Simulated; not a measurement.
Worked example: zone-centre phonon calculation of CdHOF (P2_1, 8 atoms in the cell).

Level of theory: LDA (PW92), default PAW files made with PBE (plane waves).

```
CELL_PARAMETERS angstrom
      3.55203     0.00000     0.00000
      0.00000     4.86891     0.00000
     -0.00820     0.00000     5.65609
ATOMIC_POSITIONS crystal
  Cd 0.74776 0.75453 0.73337
  Cd 0.25224 0.25453 0.26663
  H  0.74970 0.68417 0.27240
  H  0.25030 0.18417 0.72760
  O  0.24816 0.02155 0.61969
  O  0.75184 0.52155 0.38031
  F  0.24887 0.47975 0.89420
  F  0.75113 0.97975 0.10580
```

Reference input (self-consistent single point, DFT, LDA (PW92), plane waves, default PAW files made with PBE): basis.ecutwfc = 30.9 Ry; kpoints.mp_grid.grid = 7 5 5; hamiltonian.xc = lda; hamiltonian.pseudopotentials = {kind: paw} (the program's default PAW files); scf.occupations.method = fixed. This run's input differs from it in these lines:

Input:
```diff
@@ -17,3 +17,3 @@
 kpoints:
-  mp_grid: { grid: [7, 5, 5] }
+  mp_grid: { grid: [4, 3, 3] }
 hamiltonian:
@@ -23,6 +23,6 @@
   occupations: { method: fixed }
-output:
-  forces: true
-  eigenvalues: true
-  stress: true
+phonons:
+  method: dfpt
+  dielectric: true
+  rigid_motions: translations
```

The program printed (abridged):

```
SCF iter   1: F=—  HF=-18966.286786 eV  |F-HF|=—  |Δ(HF+E_count)|=         —  Δρ=1.91e-2  dr2=2.73e-1  ethr=1.77e-3  ⟨swp⟩=4.6  Hψ=2501  notcnv=0  defer=114
all-band conjugate gradients solve this SCF's bands
preconditioner: auto → Resta (q_TF=auto, 2.568 Å⁻¹)
SCF iter   2: F=—  HF=-18966.212619 eV  |F-HF|=—  |Δ(HF+E_count)|=   7.42e-2  Δρ=5.60e-3  dr2=1.35e-2  ethr=4.01e-4  ⟨swp⟩=2.0  Hψ=1482  notcnv=0  defer=114
   [... lines left out ...]
SCF iter   7: F=—  HF=-18966.207562 eV  |F-HF|=—  |Δ(HF+E_count)|=   9.99e-6  Δρ=1.72e-5  dr2=3.62e-7  ethr=1.35e-8  ⟨swp⟩=2.6  Hψ=1107  notcnv=0  defer=68
SCF iter   8: F=—  HF=-18966.207552 eV  |F-HF|=—  |Δ(HF+E_count)|=   1.03e-5  Δρ=4.15e-6  dr2=1.79e-8  ethr=5.32e-10  ⟨swp⟩=2.2  Hψ=1108  notcnv=0  defer=68
SCF iter   9: F=—  HF=-18966.207552 eV  |F-HF|=—  |Δ(HF+E_count)|=   4.29e-9  Δρ=8.25e-7  dr2=6.95e-10  ethr=2.64e-11  ⟨swp⟩=2.0  Hψ=1145  notcnv=0  defer=68
SCF iter  10: F=-18966.207552 eV  HF=-18966.207552 eV  |F-HF|=7.28e-12  |Δ(HF+E_count)|=  2.04e-10  Δρ=1.98e-7  dr2=3.87e-11  ethr=1.00e-12  ⟨swp⟩=12.2  Hψ=4618  notcnv=0
SCF 1 converged in 10 iterations: F = -18966.207552 eV  dr2 = 3.87e-11
DFPT response loops at Γ: preconditioner auto → Resta (q_TF=auto, 2.568 Å⁻¹)  ε∞=6.2 (no band partly filled) …
── the response to a field inside a basis, on 8×6×6 k-points: an SCF that follows is theirs, and a resumed run solves both again ──
Crystal: 8 atoms, lattice volume = 97.820 Å³
Bands: 35, of which v1, the nominal top of the filled ones, is band 34 counted from 1 (33 counted from 0)
k-points: 72 of 288 (time reversal used)
Initial density: handed on by an earlier stage of this run
Initial wavefunctions: pseudopotential atomic-orbital guess (no wavefunctions were taken with the density)
Eigensolver: Dense (72 Hₖ)
   [... lines left out ...]
WARN: field response: ε∞ stands inside a basis, on 8×6×6 points …
Free energy (F): -18966.207552 eV
Fermi energy:    4.894181 eV
   [... lines left out ...]
  optical modes at Γ + LO–TO along q̂ = [0.0000, 1.0000, 0.0000]:
      ω (cm⁻¹)  modes    IR ((D/Å)²/amu)
         68.93      1             0.0000
        103.56      1             0.2406
        119.75      1             0.0028
   [... 18 lines left out ...]
  optical modes at Γ + LO–TO along q̂ = [0.0000, 0.0000, 1.0000]:
      ω (cm⁻¹)  modes    IR ((D/Å)²/amu)
         68.93      1             0.0000
        105.54      1             0.0172
        119.20      1             0.1258
   [... 18 lines left out ...]
```

The run took 16 SCF iterations in all, over two SCFs.

Summary of the result:
Free energy E − TS (on the zero of these files): -18966.2076 eV
Top of the valence band (on the code's own zero): 4.89 eV
Gap on the k-point mesh: 1.58 eV
Zone-centre frequencies (cm⁻¹; negative means imaginary): 0, 0, 0, 69, 104, 119, 122, 136, 153, 177, 183, 215, 241, 271, 289, 300, 328, 395, 886, 910, 1004, 1025, 3236, 3238
ε∞ from the field response on 8×6×6 k-points, not checked for convergence (xx, yy, zz): 3.42, 3.17, 3.26
Born charges (mean of the diagonal, e): Cd 2.36, Cd 2.36, H 0.50, H 0.50, O -1.53, O -1.53, F -1.33, F -1.33

The starting cell comes from a database of computed structures (which also holds hypothetical and non-ambient phases and stackings), without a prior relaxation at this level. Its lattice was rescaled by up to half a per cent. At this level the cell is under tension (pressure about -9.6 GPa) and forces of up to 0.21 eV/Å remain, so the frequencies are not those of the relaxed crystal. The frequencies listed for the zone centre hold no LO-TO term.

Cost on one core of a shared machine: roughly 5 min.
